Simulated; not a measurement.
Start from GaN in the wurtzite structure (space group P6_3mc, No. 186; a = 3.218 Å, c = 5.243 Å). Axes: x lies along a and z along c of the hexagonal cell.

Level of theory: PBE, scalar-relativistic without spin-orbit coupling.

For the base:

| Item | Result |
|---|---|
| Electron mass | 0.14 mₑ along c, 0.16 mₑ across (at Γ) |
| Pressure | 0.00 GPa |

The change: tensor shear ε_xz = −0.31 % (engineering shear γ = -0.0062); the atoms relax in the strained cell.

Question: Predict the new energy relative to the base.

Answer: The energy stays essentially unchanged.

Question: What happens to the electron mass?

Answer: The electron mass goes from 0.14 mₑ along c, 0.16 mₑ across (at Γ) to 0.14 mₑ along z, 0.16 mₑ across (at Γ).

Question: What does the calculation give for the pressure after the change?

Answer: The pressure (mean of the normal stresses, compression positive) is still 0.00 GPa.

The levels and masses belong to the bands next to the band gap. Masses are band curvatures over ±0.01 Å⁻¹ around the edge. Stability against distortions was not tested.
